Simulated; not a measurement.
## Response to strain in CsSnI3

Base system: CsSnI$_{3}$ in the cubic perovskite structure (space group Pm-3m, No. 221; a = 6.271 Å). Axes: x, y, z lie along the cube axes.

Strains are applied to the cell and any free atomic positions relax.

Computed with PBE, no spin-orbit coupling.

Notes on the quantities. pressure: mean of the normal stresses, compression positive; energy relative to the base: free energy F.

```
change                          pressure  band gap  energy relative to the base
------------------------------  --------  --------  ---------------------------
base                            0.11 GPa   0.45 eV                   0 meV/atom
uniaxial strain ε_zz = −3.00 %  0.66 GPa   0.24 eV                            …
uniaxial strain ε_zz = −2.40 %  0.54 GPa   0.28 eV                +4.4 meV/atom
uniaxial strain ε_zz = −1.80 %  0.42 GPa         …                +2.6 meV/atom
uniaxial strain ε_zz = −1.20 %  0.31 GPa   0.37 eV                            …
uniaxial strain ε_zz = −0.60 %  0.21 GPa   0.41 eV                +0.4 meV/atom
```

Problem. Complete the table.

Solution. 
- uniaxial strain ε_zz = −3.00 %, energy relative to the base: +6.8 meV/atom
- uniaxial strain ε_zz = −1.80 %, band gap: 0.33 eV
- uniaxial strain ε_zz = −1.20 %, energy relative to the base: +1.3 meV/atom

With I present, leaving out spin-orbit coupling can change the band edges. Stability against distortions was not tested. Many cubic perovskites are stable only at high temperature; tilts and polar distortions were not tested. The zero or small gap of CsSnI3 under uniaxial strain ε_zz = −3.00 % and CsSnI3 under uniaxial strain ε_zz = −2.40 % can change with the level of theory.
